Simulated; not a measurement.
## What biaxial strain +0.71 %, plane normal [001], relaxed out of plane does to MgO

The reference is MgO in the rock salt structure (space group Fm-3m, No. 225; a = 4.2142 Å). Axes: x, y, z lie along the cube axes.

Perturbation: biaxial strain +0.71 %, plane normal [001], relaxed out of plane (Cartesian); in-plane vectors clamped, the third vector and the atoms free.

All numbers come from PBEsol, no spin-orbit coupling. Settings: 13×13×13 k-points, 0.05 eV Fermi–Dirac smearing.

Shortest interatomic distance: 2.098 Å (base 2.107 Å)
Energy relative to the base (free energy F): +1.0 meV/atom
Pressure (mean of the normal stresses, compression positive): -1.49 GPa (base 0.00 GPa)
Band gap: 4.52 eV (base 4.62 eV)
Gap character: direct at Γ (base direct at Γ)
Electron mass: 0.34 mₑ (at Γ) (base 0.34 mₑ (at Γ))
Valence-band top at Γ (three highest levels, from the VBM): 0.00, 0.00, -0.03 eV (base 0.00, 0.00, 0.00 eV)
Out-of-plane strain: -0.43 %
Mean in-plane stress (compression positive): -2.2 GPa

Final structure (turned so that z lies along the plane normal):

```
MgO
1.0
    3.00102     0.00000     0.00000
    0.00000     3.00102     0.00000
    1.50051    -1.50051     2.09813
O Mg
1 1
Direct
  0.00000   0.00000   0.00000
  0.50000   0.50000   0.00000
```

Effective masses come from finite differences of ±0.01 Å⁻¹. Whether these cells are dynamically stable was not tested. Labels are those of the standard path for the cell's own space group.
